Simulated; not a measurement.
```xyz
32
Lattice="17.5000 0.0000 0.0000 0.0000 17.0000 0.0000 0.0000 0.0000 8.3346" Properties=species:S:1:pos:R:3 pbc="T T T"
B      6.9215     8.5000     2.7311
As     7.0071     8.5000     4.8012
B      7.9264     6.7878     5.5297
As     7.9678     6.8594     7.5834
B      7.9264    10.2122     5.5297
As     7.9678    10.1406     7.5834
B      8.9150     8.5000     0.0777
As     8.9150     8.5000     2.1427
B      9.9117     6.7736     2.7310
As     9.8690     6.8477     4.8012
B      9.9117    10.2264     2.7310
As     9.8690    10.1523     4.8012
B     10.8921     8.5000     5.5297
As    10.8095     8.5000     7.5834
H      6.3739     7.4745     2.3946
H      6.3739     9.5255     2.3946
H      5.5996     8.5000     5.3902
H      7.3526     5.7939     5.1671
H      6.5863     6.7850     8.2021
H      8.5941     5.6258     8.2021
H      7.3526    11.2061     5.1671
H      6.5863    10.2150     8.2021
H      8.5941    11.3742     8.2021
H      9.2974     5.7866     2.3946
H     11.0736     6.8121     2.3946
H     10.5727     5.6287     5.3901
H      9.2974    11.2134     2.3946
H     11.0736    10.1879     2.3946
H     10.5727    11.3713     5.3901
H     12.0397     8.5000     5.1671
H     11.5646     7.3408     8.2021
H     11.5646     9.6592     8.2021
```

The numbers are results of PBE (plane waves to 420 eV, PAW), not measurements. Mesh 1×1×4. No spin polarisation. Periodic along z alone, with about 11 Å of vacuum beside it. An idealised model, cut from the bulk lattice. Only distortions within the start's symmetry and period were free. Values not marked SOC lack spin–orbit coupling.

**Question.** Tabulate the two highest filled and two lowest empty levels along the axis, from the valence top.

**Answer.** 
| k (2π/c) | v2 (eV) | v1 (eV) | c1 (eV) | c2 (eV) |
|---|---|---|---|---|
| 0.000 | -0.24 | 0.00 | 4.08 | 4.08 |
| 0.042 | -0.24 | -0.01 | 4.08 | 4.08 |
| 0.083 | -0.24 | -0.02 | 4.08 | 4.08 |
| 0.125 | -0.24 | -0.05 | 4.08 | 4.08 |
| 0.167 | -0.24 | -0.09 | 4.08 | 4.08 |
| 0.208 | -0.24 | -0.14 | 4.08 | 4.08 |
| 0.250 | -0.23 | -0.20 | 4.08 | 4.08 |
| 0.292 | -0.23 | -0.23 | 4.05 | 4.09 |
| 0.333 | -0.23 | -0.23 | 4.01 | 4.11 |
| 0.375 | -0.23 | -0.23 | 3.98 | 4.12 |
| 0.417 | -0.23 | -0.23 | 3.95 | 4.13 |
| 0.458 | -0.23 | -0.23 | 3.94 | 4.13 |
| 0.500 | -0.23 | -0.23 | 3.93 | 4.14 |
